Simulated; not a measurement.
CsCl-type TlI (high-temperature phase), treated with BLYP (plane waves, PAW).

Settings: plane-wave cutoff 520 eV, 8×8×8 k mesh, Fermi–Dirac smearing 0.01 eV, scalar-relativistic PAW data made under PBE.

Cell (relaxed at this level):

```
CELL_PARAMETERS angstrom
      4.45374     0.00000     0.00000
      0.00000     4.45374     0.00000
      0.00000     0.00000     4.45374
ATOMIC_POSITIONS crystal
  Tl 0.00000 0.00000 0.00000
  I  0.50000 0.50000 0.50000
```

Problem. Estimate the direct gap at Γ, bulk modulus B0, pressure derivative B′ of the bulk modulus, band gap and smallest direct gap on the k points sampled that the calculation returns.

Solution. 
- direct gap at Γ = 6.19 eV
- bulk modulus B0 = 12.4 GPa
- pressure derivative B′ of the bulk modulus = 5.1
- band gap = 2.10 eV
- smallest direct gap on the k points sampled = 2.23 eV

Note: the cell is over a tenth larger than the published one: the level's own overestimate first of all, though another phase or state, or a fault of the published cell, is possible.

Spin–orbit coupling is not included; with these elements it can move the gap by several tenths of an eV or more.

Computed values are for the static lattice.

Computing time: very roughly 29 core-seconds.
